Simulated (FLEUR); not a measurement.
A self-consistent single point of Br (P1, 4 atoms in the cell) with FLEUR.

Method: PBE, all-electron FLAPW (FLEUR), scalar-relativistic valence in FLEUR.

The change in words: atoms moved at random. Reference geometry:
```xyz
4
Lattice="2.2402 -3.3353 0.0000 2.2402 3.3353 0.0000 0.0000 0.0000 8.7209" Properties=species:S:1:pos:R:3 pbc="T T T"
Br     3.8577     0.0000     7.7529
Br     2.8630     0.0000     3.3924
Br     1.6174     0.0000     5.3285
Br     0.6228     0.0000     0.9680
```

Reference input (self-consistent single point, DFT, PBE, all-electron FLAPW (FLEUR), scalar-relativistic valence): Kmax = 4 1/bohr; GmaxXC = 16 1/bohr; xcFunctional = pbe; jspins = 1; l_soc = F; mode = hist; fermiSmearingEnergy = 0.00036749 Htr; mesh (inpgen div1-3) = 5 5 2; inpgen gamma flag = true; Gmax = 16 1/bohr; numbands = 0; maxIterBroyd = 15. This run's input differs from it in these lines:

```diff
@@ -10,6 +10,6 @@
 4
-35 0.8610000000 0.8610000000 0.8890000000
-35 0.6390000000 0.6390000000 0.3890000000
-35 0.3610000000 0.3610000000 0.6110000000
-35 0.1390000000 0.1390000000 0.1110000000
+35 0.8582190000 0.8513220000 0.8891250000
+35 0.6516380000 0.6466620000 0.3872490000
+35 0.3525200000 0.3704370000 0.6114790000
+35 0.1376230000 0.1315800000 0.1121470000
 
@@ -66,6 +66,15 @@
       <atomGroup species="Bromine (Br)">
-         <relPos label="                   1">-.1390000000 -.1390000000 -.1110000000</relPos>
-         <relPos label="                   2">-.3610000000 -.3610000000 .3890000000</relPos>
-         <relPos label="                   3">.3610000000 .3610000000 -.3890000000</relPos>
-         <relPos label="                   4">.1390000000 .1390000000 .1110000000</relPos>
+         <relPos label="                   1">-.1417810000 -.1486780000 -.1108750000</relPos>
+         <force calculate="T" relaxXYZ="TTT"/>
+      </atomGroup>
+      <atomGroup species="Bromine (Br)">
+         <relPos label="                   2">-.3483620000 -.3533380000 .3872490000</relPos>
+         <force calculate="T" relaxXYZ="TTT"/>
+      </atomGroup>
+      <atomGroup species="Bromine (Br)">
+         <relPos label="                   3">.3525200000 .3704370000 -.3885210000</relPos>
+         <force calculate="T" relaxXYZ="TTT"/>
+      </atomGroup>
+      <atomGroup species="Bromine (Br)">
+         <relPos label="                   4">.1376230000 .1315800000 .1121470000</relPos>
          <force calculate="T" relaxXYZ="TTT"/>
```

Output, abridged:

```
 Iteration:     1   Distance:       5.58771324 me/bohr^3
 Iteration:     2   Distance:       5.26306623 me/bohr^3
 Iteration:     3   Distance:       1.00390354 me/bohr^3
 Iteration:     4   Distance:       0.33084949 me/bohr^3
 Iteration:     5   Distance:       0.23417389 me/bohr^3
   [... 10 lines left out ...]
 Iteration:    16   Distance:       0.00008968 me/bohr^3
 Iteration:    17   Distance:       0.00004234 me/bohr^3
 Iteration:    18   Distance:       0.00001726 me/bohr^3
 Iteration:    19   Distance:       0.00000530 me/bohr^3
 Reset of history
 Run finished successfully
 Stop message:
   Structural relaxation: new displacements generated

[file out, last iteration]
             iter=     20
[...]
          total density-effective poten   -1.6753779216E+04
          total charge density-energy d   -3.6907552976E+02
 Updated energy parameters for spin:           1
[...]
 fermi energy and band-weighting factors:

[...]
FERMIE:
          first approx. to ef    (T=0)  :   0.069243 htr   (energy of the highest occ. eigenvalue)
          number of occ. states  (T=0)  :        364
          first approx. to seigv (T=0)  :  -3.753038 htr
          sum of weights of occ. states :  14.000000
          sum of semicore charge        :   0.000000 e
FERHIS:  Fermi-Energy by histogram:
          bandgap                     :   0.062170 htr
   [... lines left out ...]
          charge neutrality (T=0)     :   0.000000    (zero if the highest occ. eigenvalue is "entirely" occupied)
 Direct bandgap for spin            1 :    6.2718212203710003E-002  Htr
 ---->    free energy=                    -10426.5862570100 htr
   [... lines left out ...]
 TOTAL FORCE FOR ATOM TYPE=  2  X= -2.971   Y= -0.031   Z=  6.382
                       FX_TOT= 0.001735 FY_TOT= 0.000619 FZ_TOT=-0.006397
 TOTAL FORCE FOR ATOM TYPE=  3  X=  3.061   Y=  0.113   Z= -6.403
                       FX_TOT=-0.001291 FY_TOT=-0.000971 FZ_TOT= 0.006519
 TOTAL FORCE FOR ATOM TYPE=  4  X=  1.140   Y= -0.038   Z=  1.848
                       FX_TOT= 0.005409 FY_TOT=-0.000168 FZ_TOT= 0.011863
```

The run converged in 19 iterations. FLEUR gives forces in its relaxation mode, with a further iteration, so its stop message speaks of a relaxation. Against the reference run the free energy falls by 6.4 meV/atom, the largest force goes from 0.812 to 0.687 eV/Å and the gap on the mesh goes from 1.789 to 1.692 eV.

The starting cell has typed, rounded lattice constants, without a prior relaxation at this level. Its lattice was rescaled by a random factor within 2.5 % of one. For this run, on top of that: atoms moved at random. Values depend on the basis (sphere radii, cutoffs, local orbitals), which need not be converged.

Cost on one core of a shared machine: roughly 7 min.
